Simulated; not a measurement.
System: S-vacancy pair (S on one host P site, one P site vacant) in zinc-blende AlP (neutral cell). The step: a nearby P atom hops onto the vacant site (S-vacancy distance between ideal sites 3.90 Å throughout); the atom moves 3.65 Å along (-0.47, 0.46, 0.02) of the unit cell; the moving atom starts with neighbours Al at 2.38, Al at 2.39, Al at 2.48, Al at 2.59 Å and ends with Al at 2.36, Al at 2.38, 2 Al at 2.39 Å. A PBE band (plane-wave PAW, a 2×2×2 k-point mesh shifted by half a step, 64 host sites, 122 SCF runs with any check of the saddle's order, static, no finite-size correction) gives a forward barrier of 1.81 eV. The saddle point's order was not checked. The charge state is imposed; whether it is stable for some Fermi level was not computed. Forms of the defect that were not tried may lie lower.

Single points at the band's start and saddle point can refine it. Rough cost of one point, in units of the band's mean SCF on the same machine:

```csv
Level,Cost of one point
"PBE, a 3×3×3 k-point mesh shifted by half a step",about 3
"r2SCAN at 500 eV, a 2×2×2 k-point mesh shifted by half a step",about 2
```

Which of these move the barrier by more than 0.1 eV, and how far does each move it?

PBE, a 3×3×3 k-point mesh shifted by half a step: -0.01 eV; r2SCAN at 500 eV, a 2×2×2 k-point mesh shifted by half a step: +0.20 eV. Each functional is compared with PBE at the same k-points.

The program is a code for electronic structure.
